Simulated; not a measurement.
The reference is SrZrO3 (space group P4mm, No. 99; a = 4.111 Å, c = 4.192 Å; a cell from a computed database, its experimental status unchecked).

Levels (PAW): PBEsol (420 eV, spin-orbit coupling left out); HSE06 (420 eV, no spin-orbit coupling).

Its gap is 3.35 eV with PBEsol and 4.96 eV with HSE06.

Now apply this change: cell and atoms relaxed at a pressure of 5 GPa.

With PBEsol the gap becomes 3.41 eV.

Problem. If the HSE06 correction stayed the same, what would the HSE06 gap be, and what does the HSE06 run give?

Solution. A rigid correction of +1.61 eV gives 5.02 eV. The HSE06 run gives 5.03 eV, so the two effects roughly add.

Single points use the geometry relaxed with PBEsol. HSE06 was sampled on its mesh, a few special points and the semilocal edge points, so its gap is an upper bound. Load acts through the strain it causes; cell and atoms are relaxed under it. No phonon test of stability was made. Competing high-pressure phases were not computed.
